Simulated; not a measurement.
Lattice thermal conductivity (direction average) of CdF2 in the fluorite structure from the phonon Boltzmann equation with three-phonon and isotope scattering, PBEsol density-functional theory (plane waves, PAW); third-order constants from a 81-atom supercell out to 5.0 Å, harmonic mesh 6×6×6, k mesh 6×6×6, scattering mesh 17×17×17. Unless called populations, κ holds the coherence term between modes besides the Boltzmann populations.

```tsv
T (K)	κ (W/m/K)
200	5.41
250	4.42
300	3.77
400	2.95
500	2.46
600	2.13
800	1.71
1000	?
```

**Question.** Fit a power law y = A x^b to κ (y) against T (x) over the rows shown, predict the withheld row, and say how far to trust it.

**Answer.** With u = ln x and v = ln y, the means are 5.973 and 1.111, Σ(u−ū)(v−v̄) = -1.228 and Σ(u−ū)² = 1.476, so the slope is -0.832 and the intercept 6.078. The largest residual of the fit is 0.087. At x = 1000 it predicts 1.40; the computed value is 1.45, so the extrapolation misses by -0.05 (-3.7 %). The form of the fit is imposed, not derived, and one withheld row is a single test of it.

Computed at 300 K against measurement: lattice thermal conductivity 3.77 computed, 4.30 measured W/(m K) (-12 %; Plata, Jose J., Usanmaz, Demet, Nath, Pinku et al., arXiv (Cornell University) (2016), arXiv:1611.05481).  

Four-phonon, boundary and defect scattering are left out; adding them would lower the computed value.

Whether this phase is the stable one at each condition was not tested.

The PAW data sets were generated under PBE and serve the other functionals too.

The program is a first-principles code.
